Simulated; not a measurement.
System: GeTe (Fm-3m, No. 225, 2 atoms in the cell; start COD 1539475). Method: PBE (PAW).

Run with plane-wave cutoff 520 eV, 10×10×10 k mesh, Fermi–Dirac smearing 0.01 eV, scalar-relativistic PAW data made under PBE.

Cell (relaxed at this level):

GeTe has the cubic space group Fm-3m (No. 225), the rock salt structure, Pearson symbol cF8. Lattice parameters: a = b = c = 6.013 Å, α = β = γ = 90.00°. Ge on 4a sees 6 Te at 3.007 Å (octahedral). Te on 4b is surrounded by 6 Ge at 3.007 Å (octahedral). (Neighbours: up to the widest gap in distance over summed covalent radii, below 1.35, at either atom.)
(The calculation used a cell of 2 atoms; values per cell refer to that cell.)

Task: Estimate the bulk modulus B0 that the calculation returns.

Result: 
* **bulk modulus B0**: 49.0 GPa

Note: the bulk modulus is −V dP/dV from two relaxed cells at ±2 % in volume; the relaxation could not lower the start's symmetry, so the cell can be a saddle point above a distorted one.

Spin–orbit coupling is not included.

Computed values are for the static lattice.

Cost on a shared machine: about 21 core-seconds (a rough figure).
